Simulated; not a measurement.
**A computed series for CsSnI3: pressure series**

Start from CsSnI3 in the cubic perovskite structure (space group Pm-3m, No. 221; a = 6.271 Å).

Cell and atoms are relaxed at each pressure.

Computed with plane-wave PAW DFT at the PBE level (unnamed code 420 eV), spin-orbit coupling left out.

| variant | band gap | shortest interatomic distance |
|---|---|---|
| base | 0.45 eV | 3.136 Å |
| pressure −2 GPa | 1.15 eV | 3.373 Å |
| pressure −1 GPa | 0.78 eV | 3.226 Å |
| pressure 0.3 GPa | 0.40 eV | 3.123 Å |
| pressure 0.7 GPa | 0.30 eV | 3.099 Å |
| pressure 1.5 GPa | 0.12 eV | 3.059 Å |
| pressure 3 GPa | zero | 2.998 Å |
| pressure 5 GPa | zero | 2.937 Å |
| pressure 7.5 GPa | zero | 2.877 Å |
| pressure 10 GPa | zero | 2.830 Å |

The mesh was chosen for an insulator and is coarse for the gapless case. Spin-orbit coupling, missing from the scalar runs, can matter with I. Load acts through the strain it causes; cell and atoms are relaxed under it. Stability against distortions was not tested. No other phases were tried under pressure. All final runs are without spin polarisation. Many cubic perovskites are stable only at high temperature; tilts and polar distortions were not tested. The zero or small gap of CsSnI3 under pressure 0.7 GPa, CsSnI3 under pressure 1.5 GPa, CsSnI3 under pressure 3 GPa and CsSnI3 under pressure 5 GPa can change with the level of theory.
